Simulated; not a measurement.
Consider the following.

End structure of the (100) surface of monoclinic ZrO2 in its 1x1 cell (cut with top plane 2 O, bottom plane 2 O):

```xyz
24
Lattice="5.2418 0.0000 0.0000 0.0000 5.3788 0.0000 0.0000 0.0000 29.0000" Properties=species:S:1:pos:R:3 pbc="T T T"
O      1.0287     4.6930     9.7952
O      1.5922     2.0036     9.7952
Zr     0.3851     0.8845    10.8571
Zr     2.2357     3.5739    10.8571
O      3.8845     4.8514    11.6201
O      3.9781     2.1620    11.6201
O      1.2717     2.3532    12.3069
O      1.3492     5.0426    12.3069
Zr     2.9062     0.9371    13.0821
Zr     4.9565     3.6265    13.0821
O      3.4997     2.6974    14.1411
O      4.3629     5.3869    14.1411
O      0.8788     3.6274    14.8589
O      1.7420     0.9380    14.8589
Zr     0.2853     0.0089    15.9179
Zr     2.3356     2.6983    15.9179
O      3.8926     3.9717    16.6931
O      3.9701     1.2823    16.6931
O      1.2636     1.4734    17.3799
O      1.3573     4.1628    17.3799
Zr     3.0060     0.0615    18.1429
Zr     4.8566     2.7509    18.1429
O      3.6495     1.6319    19.2048
O      4.2131     4.3213    19.2048
```

Model: 24-atom slab, O16Zr8, 9.6 Å thick at the start (thin: gaps and levels are the slab's own), 4x4x1 mesh, Fermi-Dirac 0.025 eV, dipole correction, all atoms relaxed; held to the start's symmetry, so lower structures may exist; no spin, no spin-orbit, no U.

Problem. What highest filled level below the top vacuum level does PBE give?

Solution. 7.25 eV

Problem. What gap of the slab on its k-mesh does PBE give?

Solution. 3.48 eV
